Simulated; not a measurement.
The parent structure is CdI2 in the CdI2 type structure (space group P-3m1, No. 164; a = 4.1527 Å, c = 6.5508 Å; layered, stacked along the Cartesian z axis). Axes: x lies along a and z along c of the hexagonal cell.

Calculations: unnamed code, PBEsol-D3(BJ), PAW, cutoff 420 eV, no spin-orbit coupling.

Perturbation: every lattice vector is shortened by 2.00 %, atoms relaxed at fixed cell.

Task: Predict the stress tensor and what it implies for the stiffness.

Result: Stress of the strained cell less that of the base (GPa, compression positive):
```
   1.97    0.00    0.00
   0.00    1.97    0.00
   0.00    0.00    1.67
```

Then B = −ΔP/(ΔV/V₀) with ΔV/V₀ = -0.0588 gives secant stiffness values (nonlinear terms included at this strain): B (at held cell shape, above the free-shape value) ≈ 32 GPa.

As a check, the harmonic strain energy −½ V₀ Δσ:ε is 11 meV/atom; the computed energy rise is 10 meV/atom.

No phonon test of stability was made.
